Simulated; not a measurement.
Start of a relaxation of (Hf,Sn)O2 alloy cell Hf5Sn3O16 (polar orthorhombic (Pca2_1) start), prepared with a machine-learned potential:

```xyz
24
Lattice="5.7727 0.0021 0.0162 0.0023 9.8058 -0.0281 0.0123 -0.0160 5.2664" Properties=species:S:1:pos:R:3 pbc="T T T"
Hf     3.3411     3.6799     1.5827
Sn     3.3612     8.5637     1.5196
Hf     5.3384     3.6646     4.2154
Hf     5.3544     8.5727     4.1522
Hf     2.4582     1.2113     4.1910
Sn     2.4194     6.1262     4.1747
Hf     0.4525     1.2182     1.5629
Sn     0.4859     6.1211     1.5278
O      4.9639     4.7851     0.6661
O      4.9566     9.6812     0.6321
O      3.7172     4.7852     3.2976
O      3.7116     9.6688     3.2636
O      0.8161     0.1152     3.2908
O      0.8362     5.0054     3.2781
O      2.0675     0.1068     0.6499
O      2.0808     5.0199     0.6544
O      2.0910     2.3146     2.4433
O      2.0394     7.2597     2.4397
O      0.7993     2.3123    -0.1892
O      0.8101     7.2414    -0.2101
O      3.6875     2.5940    -0.1832
O      3.7059     7.4719    -0.2178
O      4.9735     2.5843     2.4544
O      4.9445     7.4464     2.4383
```

Method: PBE (plane waves to 420 eV, PAW). Spin–orbit coupling is left out. Its k-point mesh 4×2×4, Fermi–Dirac width 0.01 eV.

Held fixed: nothing of the cell; free forces relaxed under 0.03 eV/Å.

### Question
What does it relax into, and how much energy is released?

### Answer
The energy falls by 0.040 eV, and the end has space group P1.

```xyz
24
Lattice="5.8004 0.0018 0.0014 0.0020 9.7871 -0.0302 -0.0012 -0.0171 5.2766" Properties=species:S:1:pos:R:3 pbc="T T T"
Hf     3.3441     3.6763     1.5704
Sn     3.3639     8.5367     1.5012
Hf     5.3667     3.6691     4.2083
Hf     5.3825     8.5459     4.1400
Hf     2.4754     1.2007     4.1940
Sn     2.4294     6.1141     4.1711
Hf     0.4395     1.2167     1.5565
Sn     0.4790     6.1154     1.5270
O      4.9904     4.7765     0.6664
O      4.9632     9.6652     0.5948
O      3.7226     4.7761     3.3046
O      3.7108     9.6396     3.2381
O      0.8030     0.1311     3.2958
O      0.8337     5.0013     3.2638
O      2.0689     0.0970     0.6487
O      2.0839     5.0093     0.6315
O      2.0924     2.3124     2.4597
O      2.0350     7.2628     2.4523
O      0.8222     2.3174    -0.1765
O      0.8146     7.2186    -0.2090
O      3.7249     2.5797    -0.1751
O      3.7242     7.4482    -0.2284
O      4.9869     2.5740     2.4679
O      4.9599     7.4288     2.4196
```
